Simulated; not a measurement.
Consider P in the black-P type structure (space group Cmce, No. 64; a = 3.350 Å, b = 9.898 Å, c = 3.827 Å).

All numbers come from PBEsol-D3(BJ) (PAW, without spin-orbit coupling).

One change was made to it. Results:

The space group becomes Fmmm (No. 69) (base: Cmce (No. 64)); the density grows by 1.50 g/cm³ to 4.74 g/cm³; the shortest interatomic distance decreases by 6.7 pm (223.4 pm → 216.7 pm).

Problem. Name the change that was made.
(A) P = 60 GPa
(B) P = 9 GPa
(C) P = 45 GPa

Solution. C, P = 45 GPa. For comparison, the space group in the other runs: P = 60 GPa gives Fmmm (No. 69).

Relaxations can't break the symmetry they start with, and stability was not tested. So far from ambient conditions the real material may have changed phase.
